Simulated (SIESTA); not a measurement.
A user runs SIESTA on ZnGa2O4 (Fd-3m, 14 atoms in the cell) and asks whether the run is sound. The aim is a self-consistent single point with DFT, GGA revPBE, numerical atomic orbitals DZP, PseudoDojo PBE standard norm-conserving potentials (rewritten from UPF to PSML).

Cell that was meant: a = 5.8902 Å, b = 5.8902 Å, c = 5.8902 Å, α = 60.00°, β = 60.00°, γ = 60.00°.

Part of the input:

```
XC.authors                   revPBE
PAO.BasisSize                DZP
PAO.EnergyShift              0.005 Ry
PAO.SplitNorm                0.001
PAO.SplitTailNorm            false
MeshCutoff                   400 Ry
%block kgrid.MonkhorstPack
    3   0   0  0.0
```

Output, abridged:

```
reinit: Reading from file input.fdf

reinit: System Name: ZnGa2O4
reinit: System Label: ZnGa2O4

   [... lines left out ...]

outcell: Cell vector modules (Ang)   :    5.890199    5.890199    5.890199
outcell: Cell angles (23,13,12) (deg):     60.0000     60.0000     60.0000
outcell: Cell volume (Ang**3)        :    144.5024
new_DM -- step:     1
Initializing Density Matrix...

Attempting to read DM from file... Failed...
DM filled with atomic data:

InitMesh: MESH = 60 x 60 x 60 = 216000
InitMesh: Mesh cutoff (required, used) =   400.000   430.166 Ry

stepf: Methfessel-Paxton step function
       Using Hermite-Gauss polynomials of order  0
        iscf     Eharris(eV)        E_KS(eV)     FreeEng(eV)     dDmax    Ef(eV) dHmax(eV)
   scf:    1   -23083.016427   -23239.760956   -23239.771743 35.352302 -1.849845 39.076234
   scf:    2   -23338.200557   -23306.844058   -23306.844058 19.521364 -4.503822  2.643000
   scf:    3   -23309.612834   -23308.493006   -23308.493006  3.894269 -4.923620  1.307776
   scf:    4   -23308.769024   -23308.685267   -23308.685267  1.817336 -5.227928  0.485718
   scf:    5   -23308.707061   -23308.697491   -23308.697491  0.439622 -5.441181  0.065102
   [... 13 lines left out ...]
   scf:   19   -23308.697932   -23308.697932   -23308.697932  0.000020 -5.448417  0.000027
   scf:   20   -23308.697932   -23308.697932   -23308.697932  0.000015 -5.448421  0.000019
   scf:   21   -23308.697932   -23308.697932   -23308.697932  0.000011 -5.448423  0.000014
   scf:   22   -23308.697932   -23308.697932   -23308.697932  0.000009 -5.448425  0.000010
SCF Convergence by DM+H criterion
max |DM_out - DM_in|         :     0.0000085801
max |H_out - H_in|      (eV) :     0.0000099826
SCF cycle converged after 22 iterations

Using DM_out to compute the final energy and forces

siesta: E_KS(eV) =           -23308.6979

siesta: E_KS - E_eggbox =    -23308.6979

siesta: Atomic forces (eV/Ang):
     1   -0.000634   -0.000634   -0.000633
     2    0.000634    0.000634    0.000633
     3    0.000000   -0.000000    0.000000
     4    0.000000   -0.000000    0.000000
     5    0.000000    0.000000   -0.000000
     6    0.000000    0.000000   -0.000000
     7    0.357775   -0.357592    0.357773
     8    0.357591   -0.357775   -0.357774
     9    0.357774    0.357775   -0.357590
    10   -0.357775    0.357592   -0.357773
   [... lines left out ...]
siesta: FreeEng =    -23308.697932
siesta: Cell volume =        144.502384 Ang**3
siesta:         191.98394837        162.05555535  kBar
   [... lines left out ...]
     4     0.316012   12.683988  Ga
     5     0.316012   12.683988  Ga
     6     0.315864   12.684136  Ga
     7    -0.402290    6.402290  O
     8    -0.402290    6.402290  O
     9    -0.402290    6.402290  O
    10    -0.402290    6.402290  O
    11    -0.402278    6.402278  O
    12    -0.402278    6.402278  O
    13    -0.402290    6.402290  O
    14    -0.402290    6.402290  O
 Total    -0.000000
```

**Question.** Is this run sound? If not, what is wrong?

**Answer.** The run is not sound. The fault is a split norm that is too small. The second zeta is cut where the first orbital's tail holds this norm, and too small a value may not be reachable. To fix it, use the usual split norm. The run converged in 22 iterations without an error; against the sound input the free energy goes up by 119 meV/atom, the pressure goes from 15.26 to 19.20 GPa, the largest force goes from 0.554 to 0.622 eV/Å and the gap on the mesh goes from 2.887 to 2.805 eV. The full log also holds: “* WARNING: effective split_norm is quite small. Orbitals will be very similar.”.

The sound input it was made from differs as follows (other fixes are possible):
```diff
-PAO.SplitNorm                0.001
-PAO.SplitTailNorm            false
```

With that input, the run converged in 14 iterations: free energy E − TS -23310.3597 eV; top of the valence band (on the code's own zero) -6.41 eV; gap on the k-point mesh 2.89 eV; pressure 15.26 GPa; largest force (vector length) 0.554 eV/Å (DFT, GGA revPBE, numerical atomic orbitals DZP, PseudoDojo PBE standard norm-conserving potentials (rewritten from UPF to PSML)).

On the sound input: the starting cell has typed, rounded lattice constants, without a prior relaxation at this level. Values carry the incompleteness of an atom-centred basis. With a pressure of about 15 GPa the cell is away from its equilibrium volume at this level.
